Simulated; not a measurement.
H on the O site (H_O) in corundum (start: the O site; 120-site cell, 2×2×2 Γ-centred sampling). Calculation: PBE, PAW (plane waves to 420 eV). Total energies of the localised charge states, counted from that of charge +1, and their image corrections (point charge with alignment); the host's valence-band maximum lies at 7.358 eV on the cells' energy zero and its gap is 5.85 eV.

| charge | moment (μB) | E − E(first) (eV) | correction (eV) |
|---|---|---|---|
| +1 | not spin-polarised | 0.000 | 0.105 |
| 0 | 1.0 | 13.039 | 0.000 |
| −1 | not spin-polarised | 25.811 | 0.235 |

Q: Derive the transition levels above the valence-band maximum and say which of them are thermodynamic.

A: A level is the Fermi energy at which two charges have equal formation energy: ε(q/q′) = [E(q′) + corr(q′) − E(q) − corr(q)] / (q − q′) − E_VBM.
ε(+1/0) = [(13.039 + 0.000) − (0.000 + 0.105)] / 1 − 7.358 = 5.58 eV
ε(0/−1) = [(25.811 + 0.235) − (13.039 + 0.000)] / 1 − 7.358 = 5.65 eV
Thermodynamic levels at least 0.1 eV inside the gap: (+1/0) at 5.58 eV; (0/−1) at 5.65 eV. They hold to tenths of an eV in this cell, which is more than their spacing. So whether the neutral charge is stable between them, or +1 passes straight to −1 near the same Fermi energy, isn't settled. Only the charges listed were compared. Flagged in the runs: a host whose relaxation on this sampling wasn't shown to rest.
